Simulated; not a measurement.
Seebeck coefficient (μV/K, mean over directions) of p-type BN (F-43m) against carrier density, PBEsol, rigid bands. Computed gap 4.30 eV; densities at which minority carriers matter at this gap, or further valleys turn the trend, are left out. Conductivity mass 0.69 mₑ (harmonic mean over directions), N_v = 8.8e19 cm⁻³ at 300 K.

| hole density | 300 K | 500 K |
|---|---|---|
| 1e16 cm⁻³ | 994 | 1058 |
| 1e17 cm⁻³ | 795 | 860 |
| 1e18 cm⁻³ | 597 | ? |
| 3e18 cm⁻³ | 503 | 567 |
| 1e19 cm⁻³ | 399 | 463 |
| 3e19 cm⁻³ | 306 | 370 |
| 1e20 cm⁻³ | 208 | ? |
| 3e20 cm⁻³ | 128 | 181 |
| 1e21 cm⁻³ | 64 | 101 |

**Question.** Fill in the missing entries.

**Answer.** 
- 1e18 cm⁻³, 500 K: 662
- 1e20 cm⁻³, 500 K: 269

Rigid bands with a gap fixed in temperature, one relaxation time for all states, no polarons or phonon drag, and whether or not such doping can be reached. Spin-orbit coupling is left out.
